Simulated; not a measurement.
Cell and atoms of amorphous Si30N40Mo: The frame is taken from the quench, at a set temperature of 300 K (mean kinetic temperature of the stretch 332 K), run with the CHGNet potential and a short-range wall. N atoms were pushed apart under 1.9 Å during the dynamics, to hinder bonds among them. The volume is set by the preparation, not predicted. It is a model cell: composition and starting density were chosen by hand, and all elements were melted together. Formal charges leave 6 electrons over. Levels lie close to the Fermi energy in this frame, and no moments were tried. The stretch lasted under a few ps.

```yaml
crystal:
  lattice:
    - [9.30514, 0.00000, 0.00000]
    - [0.00000, 9.30514, 0.00000]
    - [0.00000, 0.00000, 9.30514]
  atoms:
    - { symbol: Si, position: [0.91853, 0.81861, 0.47506] }
    - { symbol: Si, position: [0.09681, 0.27819, 0.75758] }
    - { symbol: Si, position: [0.56390, 0.85670, 0.87689] }
    - { symbol: Si, position: [0.75137, 0.97996, 0.68483] }
    - { symbol: Si, position: [0.61354, 0.63508, 0.09866] }
    - { symbol: Si, position: [0.91076, 0.76878, 0.97015] }
    - { symbol: Si, position: [0.74033, 0.07369, 0.38777] }
    - { symbol: Si, position: [0.39189, 0.62198, 0.93290] }
    - { symbol: Si, position: [0.44582, 0.44382, 0.49487] }
    - { symbol: Si, position: [0.44613, 0.32595, 0.05078] }
    - { symbol: Si, position: [0.12679, 0.63000, 0.79619] }
    - { symbol: Si, position: [0.28605, 0.82367, 0.04573] }
    - { symbol: Si, position: [0.21055, 0.95676, 0.30674] }
    - { symbol: Si, position: [0.21070, 0.40195, 0.30511] }
    - { symbol: Si, position: [0.68097, 0.60011, 0.38591] }
    - { symbol: Si, position: [0.37043, 0.79019, 0.66331] }
    - { symbol: Si, position: [0.93403, 0.95168, 0.18814] }
    - { symbol: Si, position: [0.17358, 0.16133, 0.06996] }
    - { symbol: Si, position: [0.77702, 0.30534, 0.71219] }
    - { symbol: Si, position: [0.07271, 0.93905, 0.72936] }
    - { symbol: Si, position: [0.90394, 0.10186, 0.93149] }
    - { symbol: Si, position: [0.64088, 0.07695, 0.11980] }
    - { symbol: Si, position: [0.49961, 0.98275, 0.44811] }
    - { symbol: Si, position: [0.97475, 0.33402, 0.44165] }
    - { symbol: Si, position: [0.69630, 0.35677, 0.26950] }
    - { symbol: Si, position: [0.40296, 0.06691, 0.88147] }
    - { symbol: Si, position: [0.39378, 0.69550, 0.34515] }
    - { symbol: Si, position: [0.91327, 0.60267, 0.24674] }
    - { symbol: Si, position: [0.75553, 0.64186, 0.79848] }
    - { symbol: Si, position: [0.26195, 0.16925, 0.53406] }
    - { symbol: N, position: [0.17416, 0.77914, 0.67693] }
    - { symbol: N, position: [0.96806, 0.76488, 0.14090] }
    - { symbol: N, position: [0.42592, 0.63649, 0.75370] }
    - { symbol: N, position: [0.41434, 0.24669, 0.88481] }
    - { symbol: N, position: [0.81936, 0.05221, 0.09027] }
    - { symbol: N, position: [0.32347, 0.05300, 0.41238] }
    - { symbol: N, position: [0.76368, 0.51581, 0.19011] }
    - { symbol: N, position: [0.61494, 0.43437, 0.42044] }
    - { symbol: N, position: [0.69327, 0.46512, 0.75206] }
    - { symbol: N, position: [0.95102, 0.32601, 0.63578] }
    - { symbol: N, position: [0.86506, 0.94001, 0.35339] }
    - { symbol: N, position: [0.42910, 0.80494, 0.49009] }
    - { symbol: N, position: [0.04633, 0.22778, 0.93364] }
    - { symbol: N, position: [0.17670, 0.10495, 0.68745] }
    - { symbol: N, position: [0.99001, 0.93594, 0.90331] }
    - { symbol: N, position: [0.73198, 0.71535, 0.97813] }
    - { symbol: N, position: [0.21098, 0.67643, 0.95866] }
    - { symbol: N, position: [0.04032, 0.47524, 0.30505] }
    - { symbol: N, position: [0.14996, 0.27893, 0.43204] }
    - { symbol: N, position: [0.67754, 0.80734, 0.73894] }
    - { symbol: N, position: [0.09409, 0.05250, 0.20862] }
    - { symbol: N, position: [0.42703, 0.94062, 0.75633] }
    - { symbol: N, position: [0.91629, 0.92397, 0.62432] }
    - { symbol: N, position: [0.84504, 0.65868, 0.42562] }
    - { symbol: N, position: [0.27618, 0.30343, 0.14530] }
    - { symbol: N, position: [0.60436, 0.26878, 0.13587] }
    - { symbol: N, position: [0.40505, 0.28085, 0.58018] }
    - { symbol: N, position: [0.82366, 0.24652, 0.35599] }
    - { symbol: N, position: [0.26373, 0.00495, 0.00789] }
    - { symbol: N, position: [0.56860, 0.69563, 0.27625] }
    - { symbol: N, position: [0.94245, 0.64742, 0.82988] }
    - { symbol: N, position: [0.59492, 0.02053, 0.29222] }
    - { symbol: N, position: [0.33515, 0.53193, 0.37316] }
    - { symbol: N, position: [0.65330, 0.05036, 0.54887] }
    - { symbol: N, position: [0.48490, 0.50093, 0.03168] }
    - { symbol: N, position: [0.55720, 0.01484, 0.97705] }
    - { symbol: N, position: [0.46643, 0.76093, 0.01568] }
    - { symbol: N, position: [0.28003, 0.80193, 0.23318] }
    - { symbol: N, position: [0.18167, 0.44528, 0.77174] }
    - { symbol: N, position: [0.77916, 0.13829, 0.79365] }
    - { symbol: Mo, position: [0.40583, 0.41525, 0.74922] }
```

Level of theory: PBE, scalar-relativistic without spin-orbit coupling (plane waves to 420 eV, PAW). Sampling: the zone centre alone; Fermi-Dirac width 0.02 eV; no spin polarisation. One k-point is coarse where levels lie close to the Fermi energy, as here: forces can move by some tenths of an eV/Å on a denser mesh.

Question: What static pressure (without the ions' kinetic part) does the frame have on this sampling and cutoff?

Answer: 2.46 GPa

Question: Give the forces on the atoms.

Answer: 
| atom | Fx | Fy | Fz |
|---|---|---|---|
| Si1 | 3.93 | 1.16 | -1.19 |
| Si2 | -0.16 | 0.65 | -0.22 |
| Si3 | -0.26 | 0.37 | 1.26 |
| Si4 | 0.19 | -0.67 | 0.52 |
| Si5 | -0.56 | -0.20 | 1.54 |
| Si6 | 1.24 | 0.23 | -1.40 |
| Si7 | 2.81 | 0.30 | 0.61 |
| Si8 | -2.73 | -1.22 | -1.14 |
| Si9 | 0.57 | -1.25 | 1.83 |
| Si10 | -0.35 | -0.92 | 1.14 |
| Si11 | -0.41 | -0.49 | -0.43 |
| Si12 | -0.56 | 0.73 | 2.03 |
| Si13 | -1.09 | -2.03 | 2.01 |
| Si14 | -0.12 | 0.03 | -1.08 |
| Si15 | -0.87 | 0.40 | -1.32 |
| Si16 | -2.18 | -0.30 | 0.50 |
| Si17 | 2.08 | -0.73 | 1.79 |
| Si18 | -0.44 | -0.98 | 0.31 |
| Si19 | 0.32 | 2.45 | -0.40 |
| Si20 | 0.77 | -1.02 | -1.51 |
| Si21 | 0.10 | -0.33 | -0.14 |
| Si22 | -1.61 | 1.44 | 0.75 |
| Si23 | -0.80 | -0.44 | -0.55 |
| Si24 | 0.33 | -0.22 | 0.07 |
| Si25 | 0.58 | -0.89 | -0.44 |
| Si26 | -0.95 | -0.44 | 1.86 |
| Si27 | 0.06 | 3.64 | -2.11 |
| Si28 | 3.37 | 1.14 | 0.94 |
| Si29 | 0.14 | -2.32 | -0.52 |
| Si30 | -0.34 | 1.34 | -0.05 |
| N31 | 0.31 | 0.41 | 1.26 |
| N32 | -0.77 | -0.93 | 1.55 |
| N33 | 0.04 | 0.26 | -0.26 |
| N34 | -0.24 | 0.16 | 0.72 |
| N35 | 0.31 | 0.53 | -0.70 |
| N36 | 2.04 | -0.62 | 0.18 |
| N37 | -1.34 | 0.09 | 0.37 |
| N38 | 0.00 | -0.20 | -0.24 |
| N39 | 0.30 | 0.10 | 0.55 |
| N40 | -1.22 | -0.31 | -0.61 |
| N41 | -1.87 | 1.57 | -0.21 |
| N42 | 1.05 | 0.14 | 0.57 |
| N43 | -0.56 | -0.99 | 0.87 |
| N44 | -1.54 | 0.82 | 0.99 |
| N45 | -0.89 | -0.30 | -0.43 |
| N46 | -1.45 | -0.01 | 0.09 |
| N47 | 0.77 | 0.00 | 0.19 |
| N48 | -2.06 | 0.42 | -0.10 |
| N49 | 0.47 | -0.44 | 0.46 |
| N50 | 0.86 | 1.16 | -0.92 |
| N51 | -1.37 | 0.93 | -1.21 |
| N52 | 1.00 | -1.55 | -0.30 |
| N53 | 0.23 | 0.09 | 0.91 |
| N54 | 0.27 | -0.38 | 0.33 |
| N55 | 0.33 | 0.34 | 0.43 |
| N56 | -0.32 | -1.52 | 0.07 |
| N57 | -1.30 | -0.68 | -1.17 |
| N58 | -0.11 | -0.03 | -0.02 |
| N59 | 1.76 | 1.39 | -1.97 |
| N60 | -0.15 | -0.30 | -1.07 |
| N61 | 0.25 | 0.11 | -0.06 |
| N62 | -0.34 | 0.43 | -1.10 |
| N63 | -1.68 | -3.35 | -0.18 |
| N64 | -1.79 | -0.48 | -0.68 |
| N65 | 0.73 | 0.80 | -0.11 |
| N66 | 0.37 | -0.38 | -1.18 |
| N67 | 0.98 | 1.83 | -0.51 |
| N68 | 0.73 | 0.07 | -0.09 |
| N69 | 0.91 | 0.42 | -0.54 |
| N70 | 0.59 | -0.80 | 0.54 |
| Mo71 | 1.63 | 1.78 | -1.07 |
(forces in eV/Å)
